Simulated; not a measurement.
TaS2 (P6₃/mmc, No. 194; undistorted form, which takes a superstructure on cooling), treated with PBE (PAW).

Settings: plane-wave cutoff 520 eV, scalar-relativistic PAW data made under PBE.

Computed at the level's own relaxed cell.

What does this level give for the lattice parameter a and c axis length?


* **lattice parameter a**: 3.341 Å
* **c axis length**: 13.937 Å

Note: the cell is over a tenth larger than the published one: the level's own overestimate first of all, though another phase or state, or a fault of the published cell, is possible; the cell has widely spaced layers and the level no dispersion term, so their spacing and the moduli can rest on weak binding.

Spin–orbit coupling is not included.

It cost about 9 core-minutes (a rough figure) of CPU time.
